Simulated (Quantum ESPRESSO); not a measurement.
**Worked example: self-consistent single point of GaN (Fm-3m, 2 atoms in the cell) in Quantum ESPRESSO**

Method: PBEsol, GBRV 1.5 ultrasoft (PBESOL) pseudopotentials (plane waves; Quantum ESPRESSO).

The input file:

```fortran
&CONTROL
   calculation = 'scf'
   prefix = 'GaN'
   outdir = './out'
   pseudo_dir = './'
   tprnfor = .true.
   tstress = .true.
/
&SYSTEM
   ibrav = 2
   celldm(1) = 8.0700187234
   nat = 2
   ntyp = 2
   ecutwfc = 50
   ecutrho = 250
   occupations = 'smearing'
   smearing = 'fermi-dirac'
   degauss = 0.0036749
/
&ELECTRONS
   conv_thr = 1.0d-10
   mixing_beta = 0.7
/
ATOMIC_SPECIES
Ga    69.7230  ga_pbesol_v1.4.uspp.F.UPF
N     14.0070  n_pbesol_v1.2.uspp.F.UPF
ATOMIC_POSITIONS {crystal}
Ga    0.0000000000    0.0000000000    0.0000000000
N     0.5000000000    0.5000000000    0.5000000000
K_POINTS {automatic}
9 9 9  0 0 0
```

The program printed (abridged):

```
     G-vector sticks info
     --------------------
     sticks:   dense  smooth     PW     G-vecs:    dense   smooth      PW
     Sum         559     439    151                 8801     6231    1211

     bravais-lattice index     =            2
     lattice parameter (alat)  =       8.0700  a.u.
     unit-cell volume          =     131.3904 (a.u.)^3
     number of atoms/cell      =            2
     number of atomic types    =            2
     number of electrons       =        24.00
     number of Kohn-Sham states=           16
     kinetic-energy cutoff     =      50.0000  Ry
     charge density cutoff     =     250.0000  Ry
     scf convergence threshold =      1.0E-10
     mixing beta               =       0.7000
     number of iterations used =            8  plain     mixing
     Exchange-correlation= SLA  PW   PSX  PSC
                           (   1   4  10   8   0   0   0)

     crystal axes: (cart. coord. in units of alat)
               a(1) = (  -0.500000   0.000000   0.500000 )
               a(2) = (   0.000000   0.500000   0.500000 )
               a(3) = (  -0.500000   0.500000   0.000000 )

     reciprocal axes: (cart. coord. in units 2 pi/alat)
               b(1) = ( -1.000000 -1.000000  1.000000 )
               b(2) = (  1.000000  1.000000  1.000000 )
               b(3) = ( -1.000000  1.000000 -1.000000 )

     ./ga_pbesol_v1.4.uspp.F.UPF
     Pseudo is Ultrasoft + core correction, Zval = 19.0
     Using radial grid of  871 points,  6 beta functions with:
     Q(r) pseudized with  8 coefficients,  rinner =    1.250   1.250   1.250
                                                       1.250   1.250

     ./n_pbesol_v1.2.uspp.F.UPF
     Pseudo is Ultrasoft + core correction, Zval =  5.0
     Using radial grid of  729 points,  4 beta functions with:
     Q(r) pseudized with  8 coefficients,  rinner =    0.900   0.900   0.900

     atomic species   valence    mass     pseudopotential
     Ga               19.00    69.72300     Ga( 1.00)
     N                 5.00    14.00700     N ( 1.00)

     48 Sym. Ops., with inversion, found

   Cartesian axes

     site n.     atom                  positions (alat units)
         1        Ga     tau(   1) = (   0.0000000   0.0000000   0.0000000  )
         2        N      tau(   2) = (  -0.5000000   0.5000000   0.5000000  )

     number of k points=    35  Fermi-Dirac smearing, width (Ry)=  0.0037
                       cart. coord. in units 2pi/alat
        k(    1) = (   0.0000000   0.0000000   0.0000000), wk =   0.0027435
        k(    2) = (  -0.1111111   0.1111111  -0.1111111), wk =   0.0219479
        k(    3) = (  -0.2222222   0.2222222  -0.2222222), wk =   0.0219479
   [... 32 lines left out ...]

     Dense  grid:     8801 G-vectors     FFT dimensions: (  30,  30,  30)

     Smooth grid:     6231 G-vectors     FFT dimensions: (  25,  25,  25)

     Initial potential from superposition of free atoms

     starting charge      23.0000, renormalised to      24.0000

     Self-consistent Calculation

     iteration #  1     ecut=    50.00 Ry     beta= 0.70
     Davidson diagonalization with overlap
     ethr =  1.00E-02,  avg # of iterations =  3.4

     total energy              =    -432.24536420 Ry
     estimated scf accuracy    <       4.83457240 Ry

     iteration #  2     ecut=    50.00 Ry     beta= 0.70
     Davidson diagonalization with overlap
     ethr =  1.00E-02,  avg # of iterations =  2.3

     total energy              =    -434.24982553 Ry
     estimated scf accuracy    <       5.16025448 Ry

     iteration #  3     ecut=    50.00 Ry     beta= 0.70
     Davidson diagonalization with overlap
     ethr =  1.00E-02,  avg # of iterations =  2.0

     total energy              =    -435.10069887 Ry
     estimated scf accuracy    <       0.20778989 Ry

   [... 4 blocks of this kind left out ...]

     iteration #  8     ecut=    50.00 Ry     beta= 0.70
     Davidson diagonalization with overlap
     ethr =  3.64E-09,  avg # of iterations =  2.0

     total energy              =    -435.10668581 Ry
     estimated scf accuracy    <       0.00000001 Ry

     iteration #  9     ecut=    50.00 Ry     beta= 0.70
     Davidson diagonalization with overlap
     ethr =  4.33E-11,  avg # of iterations =  2.3

     End of self-consistent calculation

          k = 0.0000 0.0000 0.0000 (   749 PWs)   bands (ev):

   -79.3660 -79.3660 -79.3660  -3.0947  -0.0526  -0.0526  -0.0526   0.0287
     0.0287  13.4177  13.4177  13.4177  15.8094  28.2308  28.2308  28.2310

          k =-0.1111 0.1111-0.1111 (   785 PWs)   bands (ev):

   -79.3668 -79.3663 -79.3663  -2.8595  -0.0610  -0.0434  -0.0434   0.0166
     0.0166  11.9913  13.4421  13.4421  16.9678  25.6033  27.2474  27.2474

   [... 33 blocks of this kind left out ...]

     the Fermi energy is    14.2137 ev

!    total energy              =    -435.10668582 Ry
     estimated scf accuracy    <          8.5E-11 Ry
     smearing contrib. (-TS)   =      -0.00000604 Ry
     internal energy E=F+TS    =    -435.10667978 Ry

     The total energy is F=E-TS. E is the sum of the following terms:
     one-electron contribution =    -303.07575680 Ry
     hartree contribution      =     166.40674187 Ry
     xc contribution           =     -53.48085909 Ry
     ewald contribution        =    -244.95680575 Ry

     convergence has been achieved in   9 iterations

     Forces acting on atoms (cartesian axes, Ry/au):

     atom    1 type  1   force =    -0.00000000    0.00000000   -0.00000000
     atom    2 type  2   force =     0.00000000   -0.00000000    0.00000000

     Total force =     0.000000     Total SCF correction =     0.000000

          total   stress  (Ry/bohr**3)                   (kbar)     P=      -74.50
  -0.00050645  -0.00000000  -0.00000000          -74.50       -0.00       -0.00
  -0.00000000  -0.00050645   0.00000000           -0.00      -74.50        0.00
  -0.00000000   0.00000000  -0.00050645           -0.00        0.00      -74.50

   JOB DONE.
```

The run converged in 9 iterations.

This is GaN in the rocksalt structure, a high-pressure phase; at ambient conditions GaN is wurtzite. The starting cell comes from a database of computed structures, without a prior relaxation at this level. With a pressure of about -7 GPa the cell is away from its equilibrium volume at this level.
